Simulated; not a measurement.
System: interstitial O in rock-salt ZrN (neutral cell). The step: several atoms move together, O the farthest; the atom moves 2.30 Å along (0.50, 0.00, 0.00) of the unit cell; the moving atom starts with neighbours 4 N at 2.31; 4 Zr at 2.04 Å and ends with 4 N at 2.31; 4 Zr at 2.04 Å. A PBE band (plane-wave PAW, a 2×2×2 k-point mesh shifted by half a step, 64 host sites, 87 SCF runs with any check of the saddle's order, static, no finite-size correction) gives a forward barrier of 2.28 eV. The saddle point's order was not checked, and it lies on a symmetry element of the cell, where a band can be held. Sites that were not tried may lie lower.

Single points at the band's start and saddle point can refine it. Rough cost of one point, in units of the band's mean SCF on the same machine:

```
Level                                                          Cost of one point
-------------------------------------------------------------  -----------------
PBE, a 3×3×3 k-point mesh shifted by half a step                         about 4
r2SCAN at 500 eV, a 2×2×2 k-point mesh shifted by half a step            about 2
```

Task: Which of these move the barrier by more than 0.1 eV, and how far does each move it?

Result: PBE, a 3×3×3 k-point mesh shifted by half a step: +0.39 eV; r2SCAN at 500 eV, a 2×2×2 k-point mesh shifted by half a step: +0.03 eV. Each functional is compared with PBE at the same k-points.

The program is a code for electronic structure.
